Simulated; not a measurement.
# Mo2N, pressure series

The reference is Mo2N in the anti-anatase structure (space group I4_1/amd, No. 141).

```
CELL_PARAMETERS angstrom
     -2.12676     2.12676     4.01407
      2.12676    -2.12676     4.01407
      2.12676     2.12676    -4.01407
ATOMIC_POSITIONS crystal
  Mo 0.98922 0.48922 0.50000
  Mo 0.23922 0.23922 0.00000
  Mo 0.76078 0.76078 0.00000
  Mo 0.51078 0.01078 0.50000
  N  0.25000 0.75000 0.50000
  N  0.50000 0.50000 0.00000
```

Cell and atoms are relaxed at each pressure.

Method: PBE, no spin-orbit coupling, earlier PAW set.

Candidates:
(a) pressure 100 GPa
(b) pressure −1 GPa
(c) pressure 50 GPa
(d) pressure 30 GPa

For the base:

| Item | Value |
|---|---|
| c/a ratio | 1.887 |

**Question.** Order them by c/a ratio, highest first.

**Answer.** (b) pressure −1 GPa (1.889), (d) pressure 30 GPa (1.859), (c) pressure 50 GPa (1.847), (a) pressure 100 GPa (1.829)

Load acts through the strain it causes; cell and atoms are relaxed under it. Whether these cells are dynamically stable was not tested. Competing high-pressure phases were not computed. The final runs are not spin-polarised.
